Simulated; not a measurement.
Amorphous B12Te40

The cell was made by melting and quenching with the CHGNet potential and then relaxed with DFT. The hot cell started wider than the set density and was brought back towards it in steps. It is the lowest in DFT energy of 2 quenches. It is a model cell: composition and starting density were chosen by hand, and all elements were melted together. No dispersion term was used. It was annealed in between by ab initio MD, 161 steps of 2.0 fs from 715 K.

These are PBE, scalar-relativistic without spin-orbit coupling, PAW (unnamed code default set, large-core Te) (plane waves to 420 eV) values and carry that method's errors. Geometry, pressure, stress and energy are those of the PBE run. Its sampling: a 2×2×2 Γ-centred mesh; Fermi-Dirac width 0.05 eV; no spin polarisation. The levels at the Fermi energy are partly filled. A closed spacing in one fast-quenched cell at PBE doesn't show the material to be a metal.

Number of atoms in the cell: 52
Density (held, not predicted): 5.86 g/cm³
Volume per atom: 28.53 Å³
Pressure on a 2×2×2 Γ-centred mesh: 1.44 GPa
Largest force and stress component on that mesh (the relaxation ran on one k-point at (1/4, 1/4, 1/4)): 0.21 eV/Å and 1.7 GPa
Energy relative to trigonal Te + alpha boron (lowest mix at this level among the phases computed, not always the ambient ones): 0.268 eV/atom
Gap on a 2×2×2 Γ-centred mesh (PBE): within the smearing (under twice its width)

Cut-offs for bonds: B-B 2.08 Å, B-Te 2.58 Å, Te-Te 3.31 Å.

| Quantity | Result |
|---|---|
| Mean coordination of B | 4.33 (8 with 4, 4 with 5) |
| Mean coordination of Te | 3.20 (6 with 2, 21 with 3, 12 with 4, 1 with 5) |
| Mean Te-Te bond | 3.057 Å (spread 0.136 Å, 45 counted) |
| Mean B-Te bond | 2.283 Å (spread 0.047 Å, 38 counted) |

Its density started from a set value of 5.86 g/cm³. Cooling (nominally 120 K/ps over its main leg) ran many orders faster than in experiment, which tends to leave more defects and strain. A cell of this size samples the disorder only roughly. The volume was held where the preparation left it, at a PBE pressure of 1.4 GPa. Stress components on the final sampling reach 1.7 GPa. On a 2×2×2 Γ-centred mesh force components of up to 0.21 eV/Å stay, since the relaxation ran on one k-point at (1/4, 1/4, 1/4).
